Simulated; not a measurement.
Start from FeS$_{2}$ (space group Pa-3, No. 205; a = 5.403 Å; non-magnetic).

All numbers come from r2SCAN (PAW; 500 eV plane waves; no spin-orbit coupling).

Base values:

The pressure comes out as 0.01 GPa.

It is then changed as follows: every lattice vector is shortened by 2.59 %, atoms relaxed at fixed cell.

**Question.** What happens to the largest internal atomic displacement, energy relative to the base and pressure?

**Answer.** The largest internal atomic displacement comes out as 0.010 Å; the energy grows by 43 meV/atom; the pressure increases by 14.808 GPa (0.01 GPa → 14.81 GPa).

The cells carry an imposed strain or load. Stability against distortions was not tested. Starting moments died away, wholly or in part, for the base; another magnetic solution may exist. All final runs are without spin polarisation.
